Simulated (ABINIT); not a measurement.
One base run on the (001) slab of Zr (cut from a parent of space group no. 194; 2 atoms in the cell) and variants with one to three settings moved

```xyz
2
Lattice="3.2392 0.0000 0.0000 -1.6196 2.8053 0.0000 0.0000 0.0000 12.5861" Properties=species:S:1:pos:R:3 pbc="T T T"
Zr     0.0037     1.8441     4.9667
Zr     1.6159     0.9612     7.6194
```

Base run A: PBE, norm-conserving pseudopotentials (PseudoDojo nc-sr-05 PBE standard) (ABINIT), self-consistent single point.

Its settings: pseudos = [Zr.upf]; ecut = 33 Ha; ixc = 11; occopt = 7; tsmear = 0.272 eV; ngkpt = 6 6 1; nshiftk = 1; shiftk = 0 0 0; potentials = PseudoDojo nc-sr-05 PBE standard; nband = 17; kptopt = 1; nstep = 80; tolvrs = 1e-08; diemac = 10.

The starting cell comes from a database of computed structures (which also holds hypothetical and non-ambient phases and stackings), without a prior relaxation at this level. The slab is cut from that crystal, and its faces are unrelaxed. Its atoms were displaced at random.

ΔF is the free energy per atom less that of run A. A dash stands where there is no value to compare (another energy zero or no entropy term, no result, no spin, no clean gap, or a mesh too coarse for one). Total energies depend on the potentials, the functional and any Hubbard or dispersion term, so they are compared only between runs that share all of them.

Runs:
- B: lattice scaled in the plane by 0.97; ecut: 33 Ha → 20 Ha (ΔF mixes the strain with the basis error of the lower cutoff, so it is no strain energy)
- C: cell height: 12.586 Å → 12.653 Å (the vacuum is about 10 Å in both runs, so this is no test of its convergence)
- D: kptopt: 1 → 2
- E: tolvrs: 1e-08 → default; toldfe: default → 0.00037 Ha
- F: occopt: 7 → 3; tsmear: 0.272 eV → 0.3 eV (Gaussian to Fermi–Dirac smearing, which has a much larger entropy term at a like width, so ΔF is an effect of the smearing and no gain in stability)
- G: nband: 17 → 13
- H: nline: default → 12
- I: diemac: 10 → 1e+06
- J: boxcutmin: default → 1.8
- K: ecut: 33 Ha → 35 Ha; ixc: 11 → 1; potentials: PseudoDojo nc-sr-05 PBE standard → PseudoDojo nc-sr-04 LDA standard [LDA (Teter Pade)]

| run | ΔF (meV/atom) | largest force (eV/Å) | ending |
|---|---|---|---|
| A | 0.00 | 0.858 | converged |
| B | 388.2 | 0.495 | converged |
| C | -0.04 | 0.858 | converged |
| D | 0.00 | 0.858 | converged |
| E | 0.17 | 0.887 | converged |
| F | -271.9 | 0.640 | converged |
| G | – | – | not converged |
| H | 0.00 | 0.858 | converged |
| I | 0.00 | 0.858 | converged |
| J | 0.00 | 0.858 | converged |
| K | – | 1.195 | converged |

Run E against A: The free energy is nearly the same (within 1 meV/atom) and the largest force goes from 0.858 to 0.887 eV/Å.

Run C against A: The free energy is nearly the same (within 1 meV/atom) and the largest force stays at 0.858 eV/Å.
